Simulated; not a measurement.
Cost and result by functional for the adsorption energy of Cl on the 1x1 (01-12) surface of corundum (cut with top plane 2 O), one in a 1x1 cell, started at the site 'over O at depth 0.9 Å', in the program (plane waves, PAW). Single points on the PBE structure, on one kind of machine; costs are rough ratios of the slab run's core time (references not counted) to the cheapest single point. r2SCAN's cost holds its higher cutoff (500 against 420 eV). Differences are taken against r2SCAN for comparison alone: no measured value is at hand, so the table doesn't rank accuracy. The points keep PBE's geometry, so the relaxation of a polaron and the settling of charge on one site are left out.

Host crystal: corundum, with a band gap (PBE, scalar-relativistic without spin-orbit coupling).

Model: 31-atom slab, 9.1 Å thick at the start under the adsorbate (thin: gaps and levels are the slab's own), 4x4x1 mesh, Fermi-Dirac 0.01 eV, dipole correction, 14 atoms held, the rest relaxed; no symmetry held; spin-polarised, ending with about 1.0 μB a cell; orders that need a larger cell were not tried, no spin-orbit, no U, no dispersion correction. At the end it is bonded to Al. In PBE it is, or lies within 0.03 eV of, the lowest of the starts that converged. These notes are the PBE run's. RPBE: The program's check for a lower electronic state was not made. r2SCAN: The program's check for a lower electronic state was not made. Adsorption energies are against ½ Cl2(g). A negative adsorption energy means that the adsorbate is more stable on the surface than in its reference.

```json
[
 {"functional": "RPBE", "relative cost": "1", "adsorption energy (eV)": "0.16", "less r2SCAN (eV)": "0.23"},
 {"functional": "r2SCAN", "relative cost": "2", "adsorption energy (eV)": "-0.07", "less r2SCAN (eV)": "0.00"},
 {"functional": "PBE (the relaxed run's value)", "relative cost": "–", "adsorption energy (eV)": "0.06", "less r2SCAN (eV)": "0.13"}
]
```

The values span 0.23 eV, while the single points' costs differ by a factor of roughly 2. Differences are of unrounded values.

The program is an electronic-structure code.
